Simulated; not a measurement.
# Step by step: formation energy of the neutral V_Ca + V_O in CaO (rock salt, Fm-3m)

Consider the formation energy of the neutral V_Ca + V_O in CaO (rock salt, Fm-3m). Reaction: 31 CaO (rock salt) → cell A.

A: a supercell of 64 sites of CaO (rock salt, Fm-3m) with one empty O site amid 5 Ca and the empty Ca site; one empty Ca site amid 5 O and the empty O site; the closest two of these centres are 2.4 Å apart; spin state with PBE: run without spin.

Setting: static, neutral cells (PAW) whose structures rest at the PBE level. The program runs with its default PAW set. Larger cells are relaxed from a start prepared with the learned potential CHGNet, on a coarser mesh till forces fall under 0.03 eV/Å, which some starts already meet. A dispersion term (D3(BJ), or D4 for r2SCAN) was computed beside these levels and is taken off wherever the name lacks it. Space groups of crystals are read within 0.01 Å. Mesh and cell size may move defect energies by 0.1 eV or more. Cell A has symmetry P4mm within 0.02 Å and got no random move, so less symmetric positions, which may lie lower, weren't tried.

Total energies of the cells in eV, at zero smearing width. They compare only within one column; the weights balance every element.

```csv
cell,atoms,weight,PBE
A: CaO:V_Ca + V_O,62,+1,-74015.99552
CaO (rock salt),64,−31/32,-76407.13088
```

PBE: (-74015.99552) − 31/32 × (-76407.13088) = 3.413 eV.
